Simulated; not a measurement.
Unnamed-code run on CsPbI₃ (Pm-3m, 5 atoms in the cell): self-consistent single point.

Level of theory: PBE, PAW files (plane waves; the unnamed code).

```
CsPbI3
1.0
    6.13520     0.00000     0.00000
    0.00000     6.13520     0.00000
    0.00000     0.00000     6.13520
Cs Pb I
1 1 3
Direct
  0.50000   0.50000   0.50000
  0.00000   0.00000   0.00000
  0.00000   0.00000   0.50000
  0.50000   0.00000   0.00000
  0.00000   0.50000   0.00000
```

Reference input (self-consistent single point, DFT, PBE, plane waves, PAW files): kpoints.mp_grid.grid = 6 6 6; hamiltonian.xc = pbe; hamiltonian.pseudopotentials = {kind: paw} (the program's default PAW files); scf.occupations.method = fixed. This run's input differs from it in these lines:

Unnamed-code input:
```diff
@@ -14,3 +14,4 @@
   mp_grid:
-    grid: [6, 6, 6]
+    grid: [4, 4, 4]
+    shift: [0.5, 0.5, 0.5]
 hamiltonian:
```

The program printed (abridged):

```
SCF iter   1: F=—  HF=-40124.935279 eV  |F-HF|=—  |Δ(HF+E_count)|=         —  Δρ=2.01e-2  dr2=2.58e0  ethr=3.10e-3  ⟨swp⟩=5.5  Hψ=650  notcnv=0  defer=20
all-band conjugate gradients solve this SCF's bands
preconditioner: auto → Resta (q_TF=auto, 2.257 Å⁻¹)
SCF iter   2: F=—  HF=-40124.040093 eV  |F-HF|=—  |Δ(HF+E_count)|=   8.95e-1  Δρ=9.56e-3  dr2=7.27e-1  ethr=3.10e-3  ⟨swp⟩=3.5  Hψ=256  notcnv=0  defer=21
   [... lines left out ...]
SCF iter   5: F=—  HF=-40123.721528 eV  |F-HF|=—  |Δ(HF+E_count)|=   2.44e-4  Δρ=1.91e-4  dr2=1.33e-4  ethr=4.98e-6  ⟨swp⟩=3.0  Hψ=318  notcnv=0  defer=23
SCF iter   6: F=—  HF=-40123.721705 eV  |F-HF|=—  |Δ(HF+E_count)|=   1.77e-4  Δρ=4.13e-5  dr2=6.06e-6  ethr=1.80e-7  ⟨swp⟩=2.0  Hψ=265  notcnv=0  defer=23
SCF iter   7: F=—  HF=-40123.721695 eV  |F-HF|=—  |Δ(HF+E_count)|=   9.47e-6  Δρ=8.13e-6  dr2=2.81e-7  ethr=8.19e-9  ⟨swp⟩=2.0  Hψ=263  notcnv=0  defer=23
SCF iter   8: F=-40123.721696 eV  HF=-40123.721696 eV  |F-HF|=1.41e-8  |Δ(HF+E_count)|=   4.82e-7  Δρ=2.75e-6  dr2=2.22e-8  ethr=1.35e-10  ⟨swp⟩=18.2  Hψ=1208  notcnv=0
SCF 1 converged in 8 iterations: F = -40123.721696 eV  dr2 = 2.22e-8
Free energy (F): -40123.721696 eV
Internal energy: -40123.721696 eV  (E = F + TS)
E sigma→0 (E₀):  -40123.721696 eV
Fermi energy:    4.464014 eV
--- Forces (eV/Å), atoms counted from 1 ---
  atom   1  Cs    -0.00000000    -0.00000000     0.00000000
   [... zero for the other atoms too ...]
--- Stress (GPa, compression-positive) ---
        2.311628       0.000000       0.000000
       -0.000000       2.311628       0.000000
        0.000000       0.000000       2.311628
  P = ⅓ Tr σ = 2.3116 GPa (23.116 kbar)
  The stress holds the Pulay correction. Without it, at fixed plane waves, as pw.x and ABINIT print it: P = 2.3017 GPa
```

The run converged in 8 iterations. Against the reference run the free energy falls by 12.6 meV/atom, the pressure goes from 2.49 to 2.31 GPa and the gap on the mesh goes from 1.073 to 2.881 eV.

The starting cell comes from a database of computed structures (which also holds hypothetical and non-ambient phases and stackings), without a prior relaxation at this level. Its lattice was rescaled by a random factor within 2.5 % of one. Spin-orbit coupling is off. The unnamed code's pressure includes its estimate of the finite-basis (Pulay) stress. Another mesh or the band path of this cell gives a smaller gap, so this value is not converged in the mesh.
